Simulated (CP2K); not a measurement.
A self-consistent single point of the (100) slab of LiI (cut from a parent of space group no. 225; 4 atoms in the cell) with CP2K.

Method: CP2K with PBE, GPW, DZVP-MOLOPT-SR-GTH basis, GTH-PBE potentials (GTH_POTENTIALS).

```
CELL_PARAMETERS angstrom
      4.27807     0.00000     0.00000
     -4.27807     4.27807     0.00000
      0.00000     0.00000    17.02501
ATOMIC_POSITIONS crystal
  I  0.00000 0.00000 0.41116
  I  0.00000 0.50000 0.58884
  Li 0.00000 0.00000 0.58884
  Li 0.00000 0.50000 0.41116
```

Reference input (self-consistent single point, DFT PBE, GPW, DZVP-MOLOPT-SR-GTH basis, GTH-PBE potentials (GTH_POTENTIALS)): CUTOFF = 400 Ry; REL_CUTOFF = 50 Ry; SMEAR/METHOD = FERMI_DIRAC; ELECTRONIC_TEMPERATURE = 580.23 K; KPOINTS/SCHEME = MONKHORST-PACK 4 4 1; GAMMA_CENTERED = T; XC_FUNCTIONAL = PBE; I/BASIS_SET = DZVP-MOLOPT-SR-GTH; I/POTENTIAL = GTH-PBE-q7; Li/BASIS_SET = DZVP-MOLOPT-SR-GTH; Li/POTENTIAL = GTH-PBE-q3; METHOD = GPW. This run's input differs from it in these lines:

```diff
@@ -16,3 +16,3 @@
     &MGRID
-      CUTOFF 400
+      CUTOFF 280
       REL_CUTOFF 50
```

Log, with long lists cut:

```
 SCF WAVEFUNCTION OPTIMIZATION

  Step     Update method      Time    Convergence         Total energy    Change
     1 NoMix/Diag. 0.30E+00      -     1.91914326       -38.0079560624 -3.80E+01
     2 Broy./Diag. 0.30E+00      -     0.00880770       -37.7138269617  2.94E-01
     3 Broy./Diag. 0.30E+00      -     0.04589145       -37.7874793935 -7.37E-02
     4 Broy./Diag. 0.30E+00      -     0.01001266       -37.9729536573 -1.85E-01
     5 Broy./Diag. 0.30E+00      -     0.01004357       -38.0371778266 -6.42E-02
     6 Broy./Diag. 0.30E+00      -     0.00171735       -38.0607673979 -2.36E-02
   [... 18 lines left out ...]
    25 Broy./Diag. 0.30E+00      -     0.00000125       -38.0446013892 -5.42E-06
    26 Broy./Diag. 0.30E+00      -     0.00000233       -38.0446002801  1.11E-06
    27 Broy./Diag. 0.30E+00      -     0.00000114       -38.0446039408 -3.66E-06
    28 Broy./Diag. 0.30E+00      -     0.00000066       -38.0446078690 -3.93E-06
  *** SCF run converged in    28 steps ***

  Overlap energy of the core charge distribution:               0.00000000000000
  Self energy of the core charge distribution:                -62.06085419025319
  Core Hamiltonian energy:                                     10.50758970447434
  Hartree energy:                                              21.73322395135900
  Exchange-correlation energy:                                 -8.22456733456457
  Electronic entropic energy:                                  -0.00000000000000
  Fermi energy:                                                -0.02607156466724

  Total energy:                                               -38.04460786898442
  Total energy (extrapolated to T->0):                        -38.04460786898442

   [... lines left out ...]

 STRESS| Analytical stress tensor [bar]
 STRESS|                        x                   y                   z
 STRESS|      x       -3.33627507541E+03  -3.02725612395E+02  -6.10763740992E-08
 STRESS|      y       -3.02725612395E+02  -4.12141908726E+03   9.30084755496E-08
 STRESS|      z       -6.10763740992E-08   9.30084755496E-08  -1.66773740844E+03
 STRESS| 1/3 Trace                                            -3.04181052370E+03
```

The run converged in 28 iterations. Against the reference run the free energy goes down by 3.6 meV/atom, the largest force goes from 0.304 to 0.279 eV/Å and the gap on the mesh hardly changes (4.115 to 4.111 eV). The stress suffers more: the slab's fourfold symmetry demands xx = yy and xy = 0, which the reference nearly meets (xx -4278, yy -4286, xy -8 bar). The unequal xx and yy and the sizeable xy in the log above are artefacts of the coarser grid.

The starting cell has typed, rounded lattice constants, without a prior relaxation at this level. The slab is cut from that crystal, and its faces are unrelaxed. Its lattice was rescaled by up to half a per cent. Spin-orbit coupling is off. Spin polarisation is off, which suits this closed-shell ionic slab; a gap of a slab can lie between surface states. Values carry the incompleteness of an atom-centred basis.

Cost on one core of a shared machine: roughly 30 s.
